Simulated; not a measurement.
```
ZnSe
1.0
    4.00568     0.00000     0.00000
    0.00000     4.00568     0.00000
    2.00284     2.00284     2.83244
Zn Se
1 1
Direct
  0.00000   0.00000   0.00000
  0.25000   0.75000   0.50000
```

Space group of this cell: F-43m, zinc blende. The cell is taken as given.

The numbers are results of r2SCAN (plane waves, PAW), not measurements.

The current runs along the normal of the first two printed vectors; no spin-orbit coupling. Scaled by the factor s: the length along the current (ions clamped). The meshes follow the cell: 12×12×12 and 8×8 across at s = 0.97, 10×10×10 and 8×8 across at s = 1.00, 10×10×10 and 8×8 across at s = 1.03.

```json
[
 {"s": "0.97", "mean pressure (GPa)": "2.1", "band gap (eV)": "?"},
 {"s": "1.00", "mean pressure (GPa)": "0.0", "band gap (eV)": "1.87"},
 {"s": "1.03", "mean pressure (GPa)": "-1.8", "band gap (eV)": "1.70"}
]
```

Q: Take the slope of the band gap against ln s from the two given rows, extrapolate to s = 0.97, and say what the run there gives.

A: Slope = (1.70 − 1.87) / ln 1.03 = -5.75 eV. The line gives 1.87 + (-5.75) × ln 0.97 = 2.05 eV. The run gives 1.93 eV, 0.12 eV under the line, 66 % of the predicted step.
